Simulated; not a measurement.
**A series of runs on a (001) slab of Cu (cut from a parent of space group no. 225; 6 atoms in the cell)**

```yaml
crystal:
  lattice:
    - [2.55846, 0.00000, 0.00000]
    - [-2.55846, 2.55846, 0.00000]
    - [0.00000, 0.00000, 20.94360]
  atoms:
    - { symbol: Cu, position: [0.00000, 0.00000, 0.37189] }
    - { symbol: Cu, position: [0.00000, 0.50000, 0.28648] }
    - { symbol: Cu, position: [0.00000, 0.00000, 0.54270] }
    - { symbol: Cu, position: [0.00000, 0.50000, 0.45730] }
    - { symbol: Cu, position: [0.00000, 0.00000, 0.71352] }
    - { symbol: Cu, position: [0.00000, 0.50000, 0.62811] }
```

Base run A: PBE, PAW files run with an electronic-structure code, self-consistent single point.

Its settings: kpoints.mp_grid.grid = 12 12 1; hamiltonian.xc = pbe; hamiltonian.pseudopotentials = {kind: paw} (an earlier, softer set of the program's PAW files); scf.occupations.method = fermi_dirac; scf.occupations.width = 0.136 eV.

The starting cell comes from a database of computed structures (which also holds hypothetical and non-ambient phases and stackings), without a prior relaxation at this level. The slab is cut from that crystal, and its faces are unrelaxed. Its lattice was rescaled in the plane by a random factor within 2.5 % of one. Spin polarisation is off.

ΔF is the free energy per atom less that of run A. 

Run A gave: largest force (eV/Å) 0.232; iterations 12.

Runs:
- B: scf.mixing.algorithm, scf.mixing.ndim = anderson, default
- C: scf.mixing.algorithm, scf.mixing.ndim = anderson, 3
- D: scf.mixing.algorithm, scf.mixing.ndim = broyden, default
- E: scf.mixing.algorithm, scf.mixing.ndim = broyden, 3
- F: scf.mixing.algorithm, scf.mixing.ndim = msr1, default
- G: scf.mixing.algorithm, scf.mixing.ndim = msr1, 12

Task: Which runs reach the base run's state, and which is quickest in iterations?

Result: Runs B, C, D, E, F, G reached the same state as A (within 1 meV/atom). The fewest iterations to that state were 12 (A, F, G); the most were 40.

```csv
run,ΔF (meV/atom),largest force (eV/Å),iterations
A,0.00,0.232,12
B,0.00,0.232,14
C,0.00,0.232,40
D,0.00,0.232,14
E,0.00,0.232,21
F,0.00,0.232,12
G,0.00,0.232,12
```

Keys are those of the program.
